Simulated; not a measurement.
Take WS2 in the 2H-MoS2 type structure (space group P6_3/mmc, No. 194; a = 3.1700 Å, c = 12.4918 Å; layered, stacked along the Cartesian z axis) as the base.

The change: the layers are restacked (two layers a cell, second shifted by a/√3 one way, start P-6m2; a/√3 is a third of the long diagonal of a hexagonal layer's cell, and shifts in brackets are in units of the in-plane vectors) and relaxed.

Levels (PAW): r2SCAN+rVV10 (500 eV, no spin-orbit coupling); HSE06 (420 eV, no spin-orbit coupling).

The geometry is relaxed with r2SCAN+rVV10.

| Property | Result |
|---|---|
| r2SCAN+rVV10 band gap | 1.16 eV |

Question: Predict the band gap from HSE06.

Answer: The band gap goes up by 0.445 eV (1.16 eV → 1.60 eV).

Single points use the geometry relaxed with r2SCAN+rVV10. HSE06 was sampled on its mesh, a few special points and the semilocal edge points, so its gap is an upper bound. Spin-orbit coupling, missing from the scalar runs, can matter with W. Stability against distortions was not tested.
